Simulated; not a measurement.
A structure of hcp Mg (0 0 1) on wurtzite GaN (0 0 1) (film strained to the substrate, faces as cut) off equilibrium:

```
CELL_PARAMETERS angstrom
      3.21846     0.00002    -0.01733
      1.60926     2.78726     0.01076
     -0.67672     0.18078    25.66052
ATOMIC_POSITIONS crystal
  Ga 0.60295 0.71726 0.05878
  Ga 0.30973 0.36669 0.16085
  N  0.63359 0.70404 0.13431
  N  0.25942 0.38828 0.02767
  Ga 0.67645 0.68701 0.26311
  Ga 0.37403 0.34185 0.36546
  N  0.69924 0.67839 0.33940
  N  0.33444 0.35717 0.23680
  Ga 0.73589 0.66442 0.46780
  Ga 0.43041 0.32108 0.57280
  N  0.75475 0.65750 0.54434
  N  0.39522 0.33389 0.44182
  Mg 0.41734 0.81630 0.66809
  Mg 0.78735 0.12936 0.76917
  Mg 0.50389 0.76984 0.86894
  Mg 0.89960 0.06693 0.96643
```

Computed with PBE (plane waves to 420 eV, PAW). Scalar-relativistic, without spin–orbit coupling; the runs are not spin-polarised. Its k-point mesh 11×11×1, Fermi–Dirac width 0.05 eV.

Question: What forces act on the atoms (eV/Å, in the order given), and what is the pressure?

Answer: 
```
atom      Fx      Fy      Fz
----  ------  ------  ------
Ga1    0.003   0.006  -0.196
Ga2   -0.026   0.021  -0.123
N3     0.008  -0.006   0.206
N4     0.018  -0.015   0.070
Ga5   -0.014   0.008   0.020
Ga6   -0.007   0.002   0.056
N7    -0.002   0.002  -0.058
N8     0.003  -0.002   0.070
Ga9    0.005  -0.006   0.108
Ga10  -0.040  -0.032  -0.089
N11    0.020   0.011  -0.002
N12   -0.016   0.011  -0.060
Mg13   0.031   0.008   0.027
Mg14   0.024  -0.015  -0.007
Mg15   0.019  -0.017  -0.022
Mg16  -0.025   0.024   0.001
```

Pressure: -0.81 GPa.
